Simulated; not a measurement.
Junctions of SrTiO3 and SrHfO3 (001), cubic perovskite type (SrHfO3 held in this type, which need not be the stable form; untilted and non-polar, as the cell's symmetry holds it, where a distortion can lie lower), 4/4 superlattices on the lattice of SrHfO3 with an added in-plane strain; offsets are SrHfO3 less SrTiO3, HSE06 edges on the PBE line-up. Strains without a usable line-up are left out.

Values marked by level come from PBE (plane waves to 420 eV, PAW); HSE06 (plane waves to 420 eV, PAW). Geometries and values that name no level are of the first. No spin–orbit coupling; the runs are not spin-polarised; PBE gaps are too small against experiment. HSE06 ran on meshes of its own (5×5×5); its edges and gaps are taken over the mesh and over extra points off it, mostly where PBE has its edges.

```tsv
lattice	added strain (%)	conduction offset (eV)
SrHfO3	-3	1.91
SrHfO3	-1	1.98
SrHfO3	0	2.03
SrHfO3	1	1.99
SrHfO3	2	1.96
SrHfO3	3	1.94
```

Problem. Does y = a + b x describe these rows, with x the second column and y the third?

Solution. Poorly. Fitted to all rows but the one at x = 2, it gives a = 1.970 and b = 0.00500 and misses them by 0.040 (root mean square), 34 % of their range.
